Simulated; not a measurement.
**fcc Al (1 1 1) on silicon (1 1 1) (film strained to the substrate, started from cuts of the bulks and a machine-learned relaxation)**

A periodic stack without vacuum, fcc Al (1 1 1) on silicon (1 1 1) (film strained to the substrate, started from cuts of the bulks and a machine-learned relaxation): substrate slab Si40, film Al28, surface cells [[0, -2], [2, -2]] and [[1, -3], [3, -2]], film strained by +2.3 and +2.3 %, outermost planes Si/Si and Al/Al as cut, which need not be the usual terminations and can put a slab off its formula.

The start was prepared with a machine-learned potential, and the result is one local minimum, with the in-plane cell held and forces under 0.04 eV/Å; the film can end far from its bulk form.

The numbers are results of PBE (plane waves to 420 eV, PAW), not measurements. Spin–orbit coupling is left out; the runs are not spin-polarised; PBE gaps are too small against experiment. Its k-point mesh 4×4×1, Fermi–Dirac width 0.05 eV.

```
Quantity                                                                                    Value
--------------------------------------------------------------------------------  ---------------
interface area                                                                            51.8 Å²
period                                                                                    25.30 Å
gaps between the outermost planes at the two interfaces                           1.32 and 1.37 Å
Al–Si contacts across the interfaces within 1.22 times the sum of covalent radii  27, mean 2.58 Å
```

```xyz
68
Lattice="7.7358 0.0000 0.0046 3.8678 6.6992 0.0473 -0.9493 0.1732 25.3005" Properties=species:S:1:pos:R:3 pbc="T T T"
Si     2.2857    -0.1908     0.9435
Si     6.3722     1.1577     0.7398
Si     4.4699     4.6569     0.8536
Si     8.0784     4.8412     0.8438
Si     2.3160     0.7601     3.1465
Si     6.2368     0.8838     3.0882
Si     4.2626     4.2275     3.1846
Si     8.1411     4.2749     3.1748
Si    10.0819     5.3622     3.9714
Si     6.1926     5.2789     4.0799
Si     8.1599     1.9961     3.8775
Si     4.2614     1.9462     3.8331
Si    10.0844     5.3320     6.3429
Si     6.2025     5.2895     6.4157
Si     8.1609     1.9759     6.2724
Si     4.2702     1.9490     6.2214
Si     6.1959     3.0365     7.0883
Si     2.3679     3.0728     7.0638
Si     8.1412     6.4374     7.1253
Si     4.2752     6.4463     7.1462
Si     6.1904     3.0467     9.4563
Si     2.3766     3.0371     9.4367
Si     8.1380     6.4191     9.4912
Si     4.2631     6.4289     9.5224
Si     2.3404     0.8155    10.2844
Si     6.1874     0.8310    10.2674
Si     4.2727     4.1840    10.2885
Si     8.1644     4.1482    10.1543
Si     2.3467     0.7827    12.6780
Si     6.1714     0.8272    12.6312
Si     4.2603     4.1677    12.6828
Si     8.1751     4.1126    12.4941
Si    10.0213     5.2852    13.4128
Si     6.2813     5.1967    13.3762
Si     8.1225     1.9150    13.3960
Si     4.2502     1.9423    13.4687
Si     9.4806     5.4450    15.7384
Si     7.0722     4.6576    15.5640
Si     7.8257     2.2642    15.7423
Si     4.0338     2.1000    15.8295
Al     5.8458     5.4629    17.6155
Al     3.3842     6.8500    17.3214
Al     4.4205     0.2378    17.4460
Al     1.9864     1.5834    17.2772
Al     5.9440     2.6260    17.4206
Al     3.4397     4.1091    17.1635
Al     8.5213     4.0737    17.7064
Al     8.0551     2.6956    19.8615
Al     5.3482     3.7659    19.8222
Al     2.5944     4.7816    19.6994
Al     7.5883     5.6663    19.8384
Al     4.7773     6.7111    19.8539
Al     5.8968     0.9013    19.7129
Al     3.1720     1.8780    19.7501
Al     2.5783     0.1989    22.0319
Al     7.5084     1.1918    22.1231
Al     4.8343     2.1209    22.1671
Al     2.0874     3.1282    22.0205
Al     7.0666     4.0443    22.1046
Al     4.1182     5.0381    21.9856
Al     9.2189     5.9363    22.1627
Al     9.1796     4.3287    24.5824
Al     5.5334     5.1538    24.1383
Al     2.9768     6.6747    24.4860
Al     4.0028     0.1225    24.3833
Al     1.5139     1.5536    24.2672
Al     6.8303     2.8728    24.6800
Al     3.9598     2.8777    24.6414
```
